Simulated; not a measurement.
The reference is KMgF$_{3}$ in the cubic perovskite structure (space group Pm-3m, No. 221; a = 3.9913 Å). Axes: x, y, z lie along the cube axes.

Level of theory: plane-wave PAW DFT at the PBEsol level (unnamed code 420 eV), spin-orbit coupling left out.

It is then changed as follows: uniaxial strain ε_zz = +1.20 %, all other strain components held at zero; the atoms relax in the strained cell.

Problem. Predict the stress tensor and what it implies for the stiffness.

Solution. Stress of the strained cell less that of the base (GPa, compression positive):
```
  -0.46    0.00    0.00
   0.00   -0.46    0.00
   0.00    0.00   -1.55
```

Then −Δσ_ii/ε with ε = 0.0120 gives relaxed-ion elastic constants: C33 ≈ 130 GPa, C13 ≈ 38 GPa and C23 ≈ 38 GPa.

No phonon test of stability was made.
